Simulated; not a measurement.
```
CELL_PARAMETERS angstrom
      4.06861     0.00000     0.00000
     -2.03431     3.52352     0.00000
      0.00000     0.00000    59.97325
ATOMIC_POSITIONS crystal
  Ge 0.00000 0.00000 0.00003
  Ge 0.00000 0.00000 0.04188
  Ge 0.66667 0.33333 0.05579
  Ge 0.66667 0.33333 0.09732
  Ge 0.33333 0.66667 0.11120
  Ge 0.33333 0.66667 0.15277
  Ge 0.00000 0.00000 0.16667
  Ge 0.00000 0.00000 0.20824
  Ge 0.66667 0.33333 0.22213
  Ge 0.66667 0.33333 0.26366
  Ge 0.33333 0.66667 0.27757
  Ge 0.33333 0.66667 0.31942
  Ge 0.66667 0.33333 0.33336
  Ge 0.66667 0.33333 0.37521
  Ge 0.33333 0.66667 0.38912
  Ge 0.33333 0.66667 0.43065
  Ge 0.00000 0.00000 0.44453
  Ge 0.00000 0.00000 0.48611
  Ge 0.66667 0.33333 0.50000
  Ge 0.66667 0.33333 0.54158
  Ge 0.33333 0.66667 0.55546
  Ge 0.33333 0.66667 0.59699
  Ge 0.00000 0.00000 0.61090
  Ge 0.00000 0.00000 0.65275
  Ge 0.33333 0.66667 0.66669
  Ge 0.33333 0.66667 0.70854
  Ge 0.00000 0.00000 0.72245
  Ge 0.00000 0.00000 0.76398
  Ge 0.66667 0.33333 0.77787
  Ge 0.66667 0.33333 0.81944
  Ge 0.33333 0.66667 0.83334
  Ge 0.33333 0.66667 0.87491
  Ge 0.00000 0.00000 0.88879
  Ge 0.00000 0.00000 0.93032
  Ge 0.66667 0.33333 0.94423
  Ge 0.66667 0.33333 0.98609
```

The numbers are results of PBE (plane waves to 420 eV, PAW), not measurements. Spin–orbit coupling is left out; PBE gaps are too small against experiment. Its k-point mesh 12×12×1, Fermi–Dirac width 0.01 eV.

### Question
Which polytype is this, and how does it compare with the cubic form?

### Answer
Ge 18R (hcccch), stacking ACBACBCBACBABACBAC, hexagonality 33 %, space group R-3m (a stacking that need not occur in nature); +5.7 meV/atom against 3C, layer spacing over a = 0.8189 (ideal 0.8165).
